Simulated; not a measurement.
## PtTe2: response to strain

The parent structure is PtTe$_{2}$ (space group P-3m1, No. 164; a = 4.009 Å, c = 4.960 Å; layered; relaxed with 0.1 eV smearing). Axes: x lies along a and z along c of the hexagonal cell.

Strains are applied to the cell and any free atomic positions relax.

All numbers come from PBEsol-D3(BJ) (PAW, no SOC).

Candidates:
(a) uniaxial strain ε_xx = +1.00 %
(b) uniaxial strain ε_xx = −0.50 %
(c) uniaxial strain ε_xx = +1.50 %

Notes on the quantities. energy relative to the base: free energy F.

Order them by energy relative to the base, lowest first.

(b) uniaxial strain ε_xx = −0.50 % (+0.3 meV/atom), (a) uniaxial strain ε_xx = +1.00 % (+1.3 meV/atom), (c) uniaxial strain ε_xx = +1.50 % (+3.0 meV/atom)

No phonon test of stability was made. All final runs are without spin polarisation.
